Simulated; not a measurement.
For GaSe (P-6m2, No. 187), PBE (plane waves, PAW) gives:

```
Quantity                           Value
------------------------------  --------
equilibrium lattice constant a   3.815 Å
lattice parameter c             18.153 Å
```

Q: What does r²SCAN (PAW) give for the same quantities?

A: 
- lattice constant a: 3.773 Å (decreases by 1.1 %)
- lattice parameter c: 16.663 Å (drops by 8.2 %)

Changes are worked out from the printed values.

Unless a cell is named, each level is at its own relaxed cell (PBE 28.60, r²SCAN 25.67 Å³/atom).

Caveats: the cell comes from a level without a dispersion term, which matters for the spacing of layers, chains or molecules (PBE, r²SCAN). The program's density-functional and Hartree–Fock values are scalar-relativistic unless marked +SOC, with PAW data made under PBE.
